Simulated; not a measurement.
Starting structure for one N2 on a Na slab with (110) faces (20 atoms a cell, 5 planes), at the in-plane lattice given, started with N 2.3 Å from Na.

```
CELL_PARAMETERS angstrom
      8.58000     0.00000     0.00000
      4.29000     6.06698     0.00000
      0.00000     0.00000    33.00000
ATOMIC_POSITIONS crystal
  Na 0.00000 0.00000 0.24242
  Na 0.50000 0.00000 0.24242
  Na 0.00000 0.50000 0.24242
  Na 0.50000 0.50000 0.24242
  Na 0.75000 0.50000 0.33435
  Na 0.25000 0.50000 0.33435
  Na 0.75000 0.00000 0.33435
  Na 0.25000 0.00000 0.33435
  Na 0.99861 0.99589 0.42579
  Na 0.49883 0.00141 0.42687
  Na 0.00070 0.50494 0.42710
  Na 0.50159 0.50151 0.42617
  Na 0.75024 0.49595 0.51730
  Na 0.24856 0.49609 0.51777
  Na 0.74890 0.00173 0.51884
  Na 0.25080 0.00494 0.51900
  Na 0.00157 0.00119 0.60996
  Na 0.50013 0.99577 0.60922
  Na 0.99851 0.49630 0.60975
  Na 0.49899 0.50204 0.61080
  N  0.00000 0.00000 0.67982
  N  0.00000 0.00000 0.71315
```

These are PBE (plane waves to 420 eV, PAW) values and carry that method's errors.

Model: 22-atom slab, 4x5x1 mesh, Fermi-Dirac 0.1 eV, dipole correction, 8 atoms held, the rest relaxed; no symmetry held; no spin, no spin-orbit, no U, no dispersion correction.

Relax this start: what structure results, and what is the energy change?

the energy falls by 0.13 eV. The Na planes close up mainly because the start has a lattice wider than PBE's own for Na and is held to it in the plane, not because of the N2. Largest moves (Å, atoms counted from 1):

| atom | Δx | Δy | Δz |
|---|---|---|---|
| Na20 | 0.00 | -0.02 | -0.49 |
| Na19 | 0.03 | 0.02 | -0.46 |
| Na18 | 0.01 | 0.02 | -0.39 |
| Na17 | -0.02 | -0.01 | -0.33 |
| Na14 | 0.03 | 0.02 | -0.25 |
| Na16 | -0.06 | -0.03 | -0.24 |
| Na13 | 0.01 | 0.03 | -0.24 |
| Na15 | 0.04 | -0.01 | -0.24 |
| Na11 | -0.03 | -0.03 | -0.16 |
| Na12 | -0.02 | 0.00 | -0.13 |
| Na10 | 0.00 | -0.01 | -0.12 |
| Na9 | 0.03 | 0.03 | -0.12 |
| N22 | 0.00 | 0.00 | 0.05 |
| N21 | 0.00 | 0.00 | 0.04 |

Path of the relaxation:

```tsv
step	E − E_final (eV)	largest force component (eV/Å)
1	0.128	1.742
2	0.065	0.348
3	0.014	0.430
4	0.001	0.140
5	0.000	0.005
6	0.000	0.005
```
